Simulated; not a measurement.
# Si: pressure series

The reference is Si (space group Ia-3, No. 206; a = 6.659 Å).

Cell and atoms are relaxed at each pressure.

All numbers come from DFT with PBE, PAW potentials and a 420 eV plane-wave cutoff, no SOC.

Notes on the quantities. enthalpy: H = E + PV relative to the base's energy.

```csv
variant,enthalpy,shortest interatomic distance
base,–,2.341 Å
pressure −2 GPa,-0.23 eV/atom,(withheld)
pressure −1 GPa,-0.12 eV/atom,2.343 Å
pressure 0.3 GPa,+0.03 eV/atom,2.339 Å
pressure 0.7 GPa,+0.08 eV/atom,2.338 Å
pressure 1.5 GPa,+0.17 eV/atom,2.336 Å
pressure 3 GPa,+0.34 eV/atom,2.334 Å
pressure 5 GPa,+0.56 eV/atom,2.331 Å
pressure 7.5 GPa,+0.83 eV/atom,2.327 Å
pressure 10 GPa,+1.09 eV/atom,2.312 Å
```

### Question
Some entries are withheld; estimate them.

### Answer

- pressure −2 GPa, shortest interatomic distance: 2.346 Å

Load acts through the strain it causes; cell and atoms are relaxed under it. Stability against distortions was not tested. Competing high-pressure phases were not computed. This is not the structure that Si has at room temperature and ambient pressure.
